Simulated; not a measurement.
BAs: response to strain

Take BAs in the zinc blende structure (space group F-43m, No. 216; a = 4.768 Å) as the base. Axes: x, y, z lie along the cube axes.

Strains are applied to the cell and any free atomic positions relax; under biaxial strain the out-of-plane vector relaxes too.

Computed with PBEsol, spin-orbit coupling left out.

```tsv
biaxial strain, plane normal [111], relaxed out of plane (%)	out-of-plane strain (%)
0	0.00
0.42	-0.10
0.83	-0.19
1.25	-0.29
1.67	-0.38
2.08	?
2.5	-0.56
```

**Question.** Fit ε⊥ = −νε + γε² (strains in %) to the rows shown and predict the withheld row.

**Answer.** Least squares on the printed values gives ν = 0.24 (the biaxial Poisson response) and γ = 0.005 (largest residual 0.00 %); this predicts -0.47 %, and the run gives -0.47 %, in agreement.

No phonon test of stability was made.
